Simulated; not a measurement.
Base system: CuAu (space group P4/mmm, No. 123; a = 2.869 Å, c = 3.645 Å; relaxed with 0.1 eV smearing). Axes: x, y, z lie along a, b, c of the conventional cell.

(Cell as relaxed with PBE.)

Levels (PAW): PBE (420 eV, no spin-orbit coupling); r2SCAN (500 eV, no spin-orbit coupling).

Each level relaxes its own structure.

| base | PBE | r2SCAN |
|---|---|---|
| volume per atom | 15.01 Å³ | 14.53 Å³ |
| lattice parameter a | 2.869 Å | 2.853 Å |
| band gap | zero | zero |

It is then changed as follows: uniaxial strain ε_yy = +3.62 %, all other strain components held at zero; the atoms relax in the strained cell.

```json
[
 {"quantity": "energy relative to the base (free energy F)", "PBE": "+8.8 meV/atom", "r2SCAN": "(withheld)"},
 {"quantity": "shortest interatomic distance", "PBE": "2.755 Å", "r2SCAN": "(withheld)"},
 {"quantity": "stress (xx, yy, zz, yz, xz, xy; compression positive)", "PBE": "(-4.0, -4.9, -4.4, 0.0, 0.0, 0.0) GPa", "r2SCAN": "(withheld)"},
 {"quantity": "band gap", "PBE": "zero", "r2SCAN": "(withheld)"}
]
```

Predict the r2SCAN column.


- energy relative to the base (free energy F), r2SCAN: +9.3 meV/atom
- shortest interatomic distance, r2SCAN: 2.722 Å
- stress (xx, yy, zz, yz, xz, xy; compression positive), r2SCAN: (-4.7, -5.4, -5.0, 0.0, 0.0, 0.0) GPa
- band gap, r2SCAN: zero

PBE's energy relative to the base lies 0.4 meV/atom below r2SCAN's; PBE's shortest interatomic distance lies 0.0335 Å above r2SCAN's (1.2 %); the two agree on the band gap. Neither level is exact; r2SCAN is the comparison here, not a measurement.

Whether these cells are dynamically stable was not tested. The final runs are not spin-polarised.
